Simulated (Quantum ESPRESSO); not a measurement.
# Worked example: self-consistent single point of SrSi (Immm, 20 atoms in the cell) in Quantum ESPRESSO

Computed with PBEsol, GBRV 1.5 ultrasoft (PBESOL) pseudopotentials (plane waves; Quantum ESPRESSO).

The input file:

```fortran
&CONTROL
    calculation = 'scf'
    prefix = 'run'
    outdir = './tmp/'
    pseudo_dir = './'
    tprnfor = .true.
    tstress = .true.
/
&SYSTEM
    ibrav = 11
    celldm(1) = 9.106457914
    celldm(2) = 2.69073632528
    celldm(3) = 3.73840250844
    nat = 20
    ntyp = 2
    ecutwfc = 40
    ecutrho = 200
    occupations = 'smearing'
    smearing = 'gaussian'
    degauss = 0.0036749
/
&ELECTRONS
    conv_thr = 1.0e-11
    mixing_beta = 0.7
/
ATOMIC_SPECIES
Sr    87.6200  sr_pbesol_v1.uspp.F.UPF
Si    28.0850  si_pbesol_v1.uspp.F.UPF
ATOMIC_POSITIONS {angstrom}
Sr   -2.409465000   -4.334172262    5.615306670
Sr    0.000000000   -2.149062738    3.392243330
Sr    0.000000000   -2.149062738   14.622856670
Sr   -2.409465000   -4.334172262   -5.615306670
Sr    0.000000000   -9.188688966    0.000000000
Sr    0.000000000   -3.777781034    0.000000000
Sr    0.000000000    0.000000000    0.000000000
Sr   -2.409465000    0.000000000    5.963898855
Sr    0.000000000   -6.483235000    3.043651145
Sr    0.000000000    0.000000000    9.007550000
Si    0.000000000   -2.333056947    6.685403610
Si   -2.409465000   -4.150178053    2.322146390
Si   -2.409465000   -4.150178053   -2.322146390
Si    0.000000000   -2.333056947   11.329696390
Si   -2.409465000   -2.009024862    1.226287857
Si    0.000000000   -4.474210138    7.781262143
Si    0.000000000   -4.474210138   10.233837857
Si   -2.409465000   -2.009024862   -1.226287857
Si   -2.409465000    0.000000000    2.557964049
Si    0.000000000   -6.483235000    6.449585951
K_POINTS {automatic}
4 4 4  0 0 0
```

Log, with long lists cut:

```
     G-vector sticks info
     --------------------
     sticks:   dense  smooth     PW     G-vecs:    dense   smooth      PW
     Sum        3043    2435    709               181451   129815   20575

     bravais-lattice index     =           11
     lattice parameter (alat)  =       9.1065  a.u.
     unit-cell volume          =    3798.1810 (a.u.)^3
     number of atoms/cell      =           20
     number of atomic types    =            2
     number of electrons       =       140.00
     number of Kohn-Sham states=           84
     kinetic-energy cutoff     =      40.0000  Ry
     charge density cutoff     =     200.0000  Ry
     scf convergence threshold =      1.0E-11
     mixing beta               =       0.7000
     number of iterations used =            8  plain     mixing
     Exchange-correlation= SLA  PW   PSX  PSC
                           (   1   4  10   8   0   0   0)

     crystal axes: (cart. coord. in units of alat)
               a(1) = (   0.500000   1.345368   1.869201 )
               a(2) = (  -0.500000   1.345368   1.869201 )
               a(3) = (  -0.500000  -1.345368   1.869201 )

     reciprocal axes: (cart. coord. in units 2 pi/alat)
               b(1) = (  1.000000  0.000000  0.267494 )
               b(2) = ( -1.000000  0.371645  0.000000 )
               b(3) = (  0.000000 -0.371645  0.267494 )

     ./sr_pbesol_v1.uspp.F.UPF
     Pseudo is Ultrasoft + core correction, Zval = 10.0
     Using radial grid of  883 points,  6 beta functions with:
     Q(r) pseudized with  6 coefficients,  rinner =    1.400   1.400   1.400
                                                       1.400   1.400

     ./si_pbesol_v1.uspp.F.UPF
     Pseudo is Ultrasoft + core correction, Zval =  4.0
     Using radial grid of  899 points,  6 beta functions with:
     Q(r) pseudized with  8 coefficients,  rinner =    0.900   0.900   0.900
   [... lines left out ...]
        14        Si     tau(  14) = (   0.0000000  -0.4841442   2.3510813  )
        15        Si     tau(  15) = (  -0.5000000  -0.4169027   0.2544731  )
        16        Si     tau(  16) = (   0.0000000  -0.9284655   1.6147282  )
        17        Si     tau(  17) = (   0.0000000  -0.9284655   2.1236743  )
        18        Si     tau(  18) = (  -0.5000000  -0.4169027  -0.2544731  )
        19        Si     tau(  19) = (  -0.5000000   0.0000000   0.5308158  )
        20        Si     tau(  20) = (   0.0000000  -1.3453682   1.3383855  )

     number of k points=    18  Gaussian smearing, width (Ry)=  0.0037
                       cart. coord. in units 2pi/alat
        k(    1) = (   0.0000000   0.0000000   0.0000000), wk =   0.0312500
        k(    2) = (   0.0000000  -0.0929114   0.0668735), wk =   0.1250000
        k(    3) = (   0.0000000   0.1858227  -0.1337470), wk =   0.0625000
   [... 15 lines left out ...]

     Dense  grid:   181451 G-vectors     FFT dimensions: ( 100, 100, 100)

     Smooth grid:   129815 G-vectors     FFT dimensions: (  90,  90,  90)

     Initial potential from superposition of free atoms

     starting charge     139.6858, renormalised to     140.0000

     negative rho (up, down):  6.343E-01 0.000E+00
     Self-consistent Calculation

     iteration #  1     ecut=    40.00 Ry     beta= 0.70
     Davidson diagonalization with overlap
     ethr =  1.00E-02,  avg # of iterations =  2.5

     negative rho (up, down):  6.427E-01 0.000E+00

     total energy              =    -796.15707472 Ry
     estimated scf accuracy    <       1.48075632 Ry

     iteration #  2     ecut=    40.00 Ry     beta= 0.70
     Davidson diagonalization with overlap
     ethr =  1.06E-03,  avg # of iterations =  7.2

     negative rho (up, down):  6.459E-01 0.000E+00

     total energy              =    -794.95348930 Ry
     estimated scf accuracy    <      10.63967353 Ry

     iteration #  3     ecut=    40.00 Ry     beta= 0.70
     Davidson diagonalization with overlap
     ethr =  1.06E-03,  avg # of iterations =  5.3

     negative rho (up, down):  6.495E-01 0.000E+00

     total energy              =    -796.37602817 Ry
     estimated scf accuracy    <       4.87312976 Ry

   [... 13 blocks of this kind left out ...]

     iteration # 17     ecut=    40.00 Ry     beta= 0.70
     Davidson diagonalization with overlap
     ethr =  1.62E-13,  avg # of iterations =  2.4

     negative rho (up, down):  6.565E-01 0.000E+00

     total energy              =    -796.87023860 Ry
     estimated scf accuracy    <          1.9E-11 Ry

     iteration # 18     ecut=    40.00 Ry     beta= 0.70
     Davidson diagonalization with overlap
     ethr =  1.00E-13,  avg # of iterations =  1.0

     negative rho (up, down):  6.565E-01 0.000E+00
     End of self-consistent calculation

          k = 0.0000 0.0000 0.0000 ( 16223 PWs)   bands (ev):

   -28.3694 -28.3690 -27.8802 -27.8716 -27.8688 -27.8566 -27.8544 -27.7326
   -27.5505 -27.5475 -10.4706 -10.4480 -10.4188 -10.4108 -10.3850 -10.3753
   -10.1003 -10.0559 -10.0494 -10.0323 -10.0268  -9.9799  -9.9776  -9.9743
    -9.9725  -9.9668  -9.9516  -9.9325  -9.9086  -9.8979  -9.8937  -9.8311
    -9.8032  -9.7575  -9.7041  -9.6570  -9.6053  -9.6050  -9.6027  -9.5562
    -2.7402  -1.9151  -1.6082  -0.7738  -0.1576   0.2956   1.0245   1.1160
     2.0239   3.2430   3.4930   3.9110   4.5176   4.7860   5.0551   5.1059
     5.1983   5.3045   5.4522   5.4580   5.9117   6.1293   6.4635   6.6658
     6.6692   6.6859   6.7688   7.0061   7.6249   7.6893   7.7636   7.8052
     7.9985   8.1157   8.2633   8.4337   8.6065   8.6106   8.9440   9.3191
     9.4170   9.5601   9.5731   9.6164

          k = 0.0000-0.0929 0.0669 ( 16237 PWs)   bands (ev):

   -28.3694 -28.3690 -27.8802 -27.8712 -27.8692 -27.8562 -27.8547 -27.7326
   -27.5502 -27.5477 -10.4714 -10.4486 -10.4192 -10.4105 -10.3845 -10.3779
   -10.0906 -10.0626 -10.0414 -10.0361 -10.0263  -9.9919  -9.9785  -9.9774
    -9.9751  -9.9676  -9.9368  -9.9234  -9.9067  -9.8990  -9.8920  -9.8319
    -9.8220  -9.7627  -9.6723  -9.6558  -9.6073  -9.6061  -9.6022  -9.5727
    -2.7234  -1.9447  -1.6279  -0.7534  -0.1104   0.3315   0.9084   1.2078
     1.8997   3.3017   3.4206   3.9995   4.6191   4.7335   5.0682   5.1074
     5.2226   5.2953   5.4485   5.7049   5.9666   5.9670   6.2292   6.4363
     6.5519   6.6840   6.9856   7.1671   7.5400   7.6342   7.8002   7.8818
     8.0315   8.1493   8.2083   8.3771   8.4894   8.8813   8.9698   9.0691
     9.2650   9.4704   9.4975   9.6099

   [... 16 blocks of this kind left out ...]

     the Fermi energy is     7.5742 ev

!    total energy              =    -796.87023860 Ry
     estimated scf accuracy    <          3.4E-12 Ry
     smearing contrib. (-TS)   =      -0.00072426 Ry
     internal energy E=F+TS    =    -796.86951434 Ry

     The total energy is F=E-TS. E is the sum of the following terms:
   [... lines left out ...]
     atom    9 type  1   force =     0.00000000   -0.00000000   -0.00031642
     atom   10 type  1   force =    -0.00000000    0.00000000   -0.00000000
     atom   11 type  2   force =    -0.00000000   -0.00379770    0.00132050
     atom   12 type  2   force =     0.00000000    0.00379770   -0.00132050
     atom   13 type  2   force =     0.00000000    0.00379770    0.00132050
     atom   14 type  2   force =     0.00000000   -0.00379770   -0.00132050
     atom   15 type  2   force =    -0.00000000   -0.00180038   -0.00021776
     atom   16 type  2   force =     0.00000000    0.00180038    0.00021776
     atom   17 type  2   force =     0.00000000    0.00180038   -0.00021776
     atom   18 type  2   force =     0.00000000   -0.00180038    0.00021776
     atom   19 type  2   force =     0.00000000    0.00000000   -0.00148591
     atom   20 type  2   force =     0.00000000    0.00000000    0.00148591

     Total force =     0.009890     Total SCF correction =     0.000005

     negative rho (up, down):  6.565E-01 0.000E+00
          total   stress  (Ry/bohr**3)                   (kbar)     P=      -16.78
  -0.00011859   0.00000000   0.00000000          -17.44        0.00        0.00
   0.00000000  -0.00011906   0.00000000            0.00      -17.51        0.00
   0.00000000   0.00000000  -0.00010447            0.00        0.00      -15.37

   JOB DONE.
```

The run converged in 18 iterations.

The starting cell comes from a database of computed structures (which also holds hypothetical and non-ambient phases and stackings), without a prior relaxation at this level.

Cost on one core of a shared machine: roughly 60 min.
